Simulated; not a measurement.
The reference is Nb in the bcc (W type) structure (space group Im-3m, No. 229; a = 3.311 Å; relaxed with 0.1 eV smearing). Axes: x, y, z lie along the cube axes.

Computed with PBE, spin-orbit coupling left out.

Before the change:

```
Item                            Result
-----------------------------  -------
Shortest interatomic distance  2.868 Å
```

It is then changed as follows: the cell is compressed by 1.00 % along z with no lateral relaxation; the atoms relax in the strained cell.

Question: What does the calculation give for the stress, energy relative to the base and shortest interatomic distance after the change?

Answer: The stress (xx, yy, zz, yz, xz, xy; compression positive) is (1.4, 1.4, 2.5, 0.0, 0.0, 0.0) GPa; the energy rises by 1.4 meV/atom; the shortest interatomic distance shrinks by 0.010 Å, from 2.868 Å to 2.858 Å.

Stability against distortions was not tested. The final runs are not spin-polarised.
